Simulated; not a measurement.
Start of a relaxation of bcc W (1 1 1) on zinc-blende GaSb (1 1 1) (film strained to the substrate, started from cuts of the bulks and a machine-learned relaxation; slabs Ga4Sb4 and W10, which can lie off the formulas), prepared with a machine-learned potential:

```
CELL_PARAMETERS angstrom
      4.39298     0.00000    -0.15432
      2.19649     3.80443    -0.00114
      0.90008     2.42344    23.58476
ATOMIC_POSITIONS crystal
  Ga 0.43872 0.29732 0.99977
  Ga 0.01335 0.35735 0.18742
  Ga 0.43902 0.56055 0.34189
  Ga 0.55796 0.04583 0.48516
  Sb 0.90392 0.66281 0.07513
  Sb 0.36497 0.65898 0.22830
  Sb 0.78199 0.86561 0.38217
  Sb 0.95235 0.29547 0.55556
  W  0.31863 0.56242 0.64301
  W  0.63855 0.92404 0.60542
  W  0.68064 0.83516 0.72217
  W  0.99995 0.19927 0.68134
  W  0.04114 0.10728 0.80328
  W  0.36101 0.47102 0.76341
  W  0.40170 0.37964 0.88432
  W  0.72221 0.74236 0.84405
  W  0.75915 0.65561 0.96064
  W  0.08088 0.01590 0.92606
```

Computed with PBE (plane waves to 420 eV, PAW). Scalar-relativistic, without spin–orbit coupling; the runs are not spin-polarised. Its k-point mesh 8×8×1, Fermi–Dirac width 0.05 eV.

Held fixed: cell quantities a, b, gamma; free forces relaxed under 0.04 eV/Å.

Task: What does it relax into, and how much energy is released?

Result: The energy falls by 0.685 eV, and the layers slide into a stacking that is three-fold symmetric but for small leftover displacements, which make the printed cell's space group P1.

```
CELL_PARAMETERS angstrom
      4.39274    -0.00008    -0.16106
      2.18786     3.80173    -0.24165
      0.83534     0.96583    22.77375
ATOMIC_POSITIONS crystal
  Ga 0.37669 0.49846 0.00906
  Ga 0.04402 0.16551 0.16905
  Ga 0.37560 0.50087 0.33291
  Ga 0.71136 0.83056 0.48829
  Sb 0.71038 0.83201 0.08707
  Sb 0.37754 0.49861 0.21614
  Sb 0.70920 0.83399 0.37336
  Sb 0.04479 0.16401 0.54973
  W  0.37746 0.49775 0.64227
  W  0.71105 0.83096 0.60469
  W  0.71074 0.83117 0.72425
  W  0.04410 0.16445 0.68435
  W  0.04399 0.16460 0.80653
  W  0.37732 0.49786 0.76554
  W  0.37720 0.49807 0.88765
  W  0.71057 0.83133 0.84796
  W  0.71026 0.83165 0.96850
  W  0.04387 0.16478 0.93173
```
